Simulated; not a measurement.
SrZrO3, element substitutions

Take SrZrO$_{3}$ (space group I4/mcm, No. 140; a = 5.736 Å, c = 8.324 Å; a cell from a computed database, its experimental status unchecked) as the base.

Each row replaces one element on all its sites; cell and atoms are relaxed.

Calculations: PBEsol, PAW, 420 eV (spin-orbit coupling left out).

```
variant  volume per atom  band gap       space group
-------  ---------------  --------  ----------------
base            13.70 Å³   3.71 eV  I4/mcm (No. 140)
O → N           15.03 Å³      zero  I4/mcm (No. 140)
Sr → Mg         12.35 Å³   2.03 eV  I4/mcm (No. 140)
O → C           16.34 Å³      zero   Pm-3m (No. 221)
```

The magnetic state is the one reached from the starting moments; the real material's order can differ, and small cells can't hold many antiferromagnetic ones. Whether these cells are dynamically stable was not tested. As relaxed here, SrZrN3, MgZrO3 and SrZrC3 are hypothetical phases, not in the database extracts checked. Spin-polarised in the final run: SrZrN3; the other runs are not. SrZrC3 has a high density of states at the Fermi level and may be magnetic at this level.
